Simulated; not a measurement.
## Li_Ga (wurtzite GaN host)

Level of theory: PBE, PAW (plane waves to 420 eV). A 3×2×2 supercell of 96 sites was used; the energies come from a 2×2×2 shifted sampling of its zone. Site at the start: the Ga site. Charged cells carry a point-charge image correction with potential alignment at far atoms. Dielectric constants: PBE linear response of the host. Host gap at this level: 1.71 eV. Finite-size and sampling errors can reach tenths of an eV here. Levels are measured in PBE's own, too narrow, gap. Spin–orbit coupling is left out. Each state is the lowest found from its start.

Formation energies E_f are given with the Fermi level at the valence-band maximum. Chemical conditions: Ga-rich (Δμ(Ga) = 0.00 eV, Δμ(Li) = -0.65 eV, bounded by LiGa (Fd-3m); only phases computed here count, gases as isolated molecules at 0 K); N-rich (Δμ(Ga) = -0.88 eV, Δμ(Li) = -0.012 eV, bounded by Li2Ga (Cmcm); only phases computed here count, gases as isolated molecules at 0 K). Li3N isn't counted among the bounding phases; it would hold Δμ(Li) lower under N-rich conditions, so the N-rich formation energies here are too low. Reference phases: Ga: alpha gallium, Li: bcc Li.

Charges from +1 to −2 were run; one beyond them could lie lower near a band edge.

```
charge         moment (μB)  largest move off a lattice site (Å)  image correction with alignment (eV)  E_f, Ga-rich (eV)  E_f, N-rich (eV)
------  ------------------  -----------------------------------  ------------------------------------  -----------------  ----------------
+1*                    1.0                                 0.11                                     –                  –                 –
0*      not spin-polarised                                 0.11                                     –                  –                 –
−1                     1.0                                 0.12                                  0.35               4.35              2.83
−2      not spin-polarised                                 0.08                                  1.00               5.05              3.52
```

* At this level the carrier isn't localised at the defect: at charge +1 holes occupy the valence band; at charge 0 holes occupy the valence band. Such a state is shallow or no state of the defect, and this cell gives it no level.

Transition levels above the valence-band maximum: ε(−1/−2) = 0.70 eV. On the lower envelope of the bound states, inside the gap: (−1/−2) at 0.70 eV.

Flagged in the runs: a host whose relaxation on this sampling wasn't shown to rest.
